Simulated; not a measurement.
**Li3OBr at 300 K**

System: Li3OBr (antiperovskite; a metastable compound), cell Li81Br27O27, started from the crystal [in the run: it stayed crystalline; mean temperature 292 K (target 300 K); density 2.97 g/cm³].

Computed with PBE (plane waves, PAW).

```yaml
number_of_atoms: 135
time_step: 1.5 fs; target pressure 0 GPa
sampled_time: 3.3 ps (NVE); in preparation the cell's shape was held
plane_wave_cutoff: 420 eV
k-points: Γ only
Fermi-Dirac width: 0.026 eV
spin: not polarised; no spin-orbit coupling
```

| Item | Result |
|---|---|
| mean temperature | 292 K |
| mean pressure | 0.07 ± 0.01 GPa |
| volume per atom | 13.1 Å³ |
| density | 2.97 g/cm³ |
| first peak of g(Br-Br) | 4.02 Å, height 5.8 |
| first peak of g(Br-Li) | 2.83 Å, height 6.6 |
| first peak of g(Br-O) | 3.48 Å, height 11.7 |
| first peak of g(Li-Li) | 2.84 Å, height 5.0 |
| first peak of g(Li-O) | 1.99 Å, height 10.0 |
| first minimum of g(Li-O) | near 2.9 Å (within a stretch where g is nil) |
| first peak of g(O-O) | 4.02 Å, height 7.1 |
| coordination of Li (bonds up to Li-O 2.94 Å) | 2.00 (2-fold 100 %) |
| coordination of O (bonds up to Li-O 2.94 Å) | 6.00 (6-fold 100 %) |
| Li-O-Li angle | mean 107°, spread 34°, most frequent near 88° |
| O-Li-O angle | mean 171°, spread 5°, most frequent near 172° |
| state | no diffusion is seen within 3.3 ps, and the crystal keeps its order |
| mean vibrational (phonon) frequency | 8.4 THz |
| list of vibrational (phonon) peaks (above a quarter of the tallest; of peaks within two resolution widths the taller alone) | 2.7, 5.6, 6.9, 9.1, 10.5, 12.5 THz (resolution 0.6 THz) |

Preparation at the same level, by Langevin dynamics: warm 0.06 ps, from 600 K down to 300 K; settle 0.84 ps at 300 K, volume free; hold 0.12 ps at 300 K. A crystal that survives a few picoseconds in a small periodic cell needn't be the stable phase at this temperature. Nuclei are classical, so zero-point motion is missing. On the run's last frame a denser k-mesh moved the forces by 0.003 eV/Å rms, the static pressure by -0.13 GPa and the free energy by -3 meV/atom, which is about how far such values are converged. Warnings of the run: stress scf threshold loose, symmetry auto disabled.

The run lasts picoseconds, in a cell of about a nanometre.
